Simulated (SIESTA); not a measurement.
# Several settings converged on Fe (Im-3m, 1 atom in the cell)

```yaml
crystal:
  lattice:
    - [-1.43070, 1.43070, 1.43070]
    - [1.43070, -1.43070, 1.43070]
    - [1.43070, 1.43070, -1.43070]
  atoms:
    - { symbol: Fe, position: [0.00000, 0.00000, 0.00000], spin: 2.5 }
```
(The spins are starting values, not results.)

Base method: GGA PBE, numerical atomic orbitals DZP, PseudoDojo PBE standard norm-conserving potentials (rewritten from UPF to PSML) (SIESTA).

Base settings: XC.functional = GGA; XC.authors = PBE; potentials = PseudoDojo PBE standard; PAO.BasisSize = DZP; PAO.EnergyShift = 0.01 Ry; MeshCutoff = 350 Ry; kgrid.MonkhorstPack = 7 7 7; OccupationFunction = MP; OccupationMPOrder = 0; ElectronicTemperature = 1160.45 K.

Core times come from one kind of shared machine, to one figure; runs under 30 s give none.

**The k-point mesh**

Only quantities that move along the ladder and can be compared are tabulated.

All runs are ferromagnetic. The size of the moment itself shifts with the mesh, and the energy and pressure shift with it.

```csv
kgrid.MonkhorstPack,free energy less the last step's (meV/atom),pressure (GPa),net moment (μB/atom),core time / last (rough)
3 3 3,-83.97,4.60,2.963,–
4 4 4,80.14,-6.42,2.402,–
5 5 5,56.90,-12.32,2.090,–
7 7 7,-13.02,-10.21,2.319,–
8 8 8,2.71,-7.72,2.394,–
10 10 10,1.49,-11.76,2.204,0.3
15 15 15,0.46,-10.62,2.263,0.8
17 17 17,0.00,-9.60,2.315,1
```

Coarsest kgrid.MonkhorstPack that holds the net moment within 0.02 μB/atom: not settled: the last two steps still differ by 0.052 μB/atom, over half the tolerance, so the ladder does not show it.

**The k-point mesh at a smearing width of 0.05 eV**

In this ladder: ElectronicTemperature = 580.23 K.

Only quantities that move along the ladder and can be compared are tabulated.

```csv
kgrid.MonkhorstPack,free energy less the last step's (meV/atom),pressure (GPa),net moment (μB/atom),core time / last (rough)
6 6 6,-33.58,-12.22,2.222,–
7 7 7,-14.49,-10.28,2.320,–
8 8 8,1.67,-7.44,2.407,–
10 10 10,1.24,-11.29,2.227,0.06
12 12 12,-4.05,-10.14,2.291,–
14 14 14,-0.41,-10.17,2.298,0.1
21 21 21,0.55,-10.08,2.293,0.3
31 31 31,0.00,-10.09,2.294,1
```

Coarsest kgrid.MonkhorstPack that holds the net moment within 0.02 μB/atom of the last step, with all finer ones: 12 12 12; the step before is off by 0.067 μB/atom.

Coarsest kgrid.MonkhorstPack that holds the pressure within 0.1 GPa of the last step, with all finer ones: 12 12 12; the step before is off by 1.2 GPa.

Coarsest kgrid.MonkhorstPack that holds the free energy within 2 meV/atom of the last step, with all finer ones: 14 14 14, at about 0.1 of the last step's time; the step before is off by 4.0 meV/atom.

"All finer ones" means the meshes in this table only. For the moment and the pressure, the early agreement at 12 12 12 and 14 14 14 may be partly chance: in the ladder before, at twice this smearing width, 15 15 15 and 17 17 17 still differ by 0.052 μB/atom and about 1 GPa.

**The width of Gaussian smearing**

In this ladder: kgrid.MonkhorstPack = 12 12 12.

Narrow widths need finer meshes than wide ones, so the last steps can hold mesh noise.

Only quantities that move along the ladder and can be compared are tabulated; pressure and forces are left out, as mesh noise rules them at narrow widths.

| ElectronicTemperature | free energy less the last step's (meV/atom) | net moment (μB/atom) |
|---|---|---|
| 11604.5 K | -250.38 | 2.160 |
| 5802.26 K | -54.48 | 2.331 |
| 3481.36 K | -17.84 | 2.325 |
| 2320.9 K | -6.92 | 2.315 |
| 1160.45 K | 0.00 | 2.298 |

State of the net moment at the end of the ladder: still drifting one way, by 0.027 μB/atom over the last two steps, so the last step is no safe reference.

Widest ElectronicTemperature that holds the free energy within 5 meV/atom: not settled: the last two steps still differ by 6.9 meV/atom, over half the tolerance, so the ladder does not show it.

On the base run: the starting cell has typed, rounded lattice constants, without a prior relaxation at this level. Its lattice was rescaled by up to half a per cent. With one magnetic atom in the cell only a parallel order is possible. Values carry the incompleteness of an atom-centred basis. In the base run, with a pressure of about -10 GPa the cell is away from its equilibrium volume at this level. Without a gap this mesh is coarse (it stands for a supercell whose shortest vector is 17 Å).

Left out of this page: 1 run of the series outside the window shown, repeating another row's setting, or not comparable.
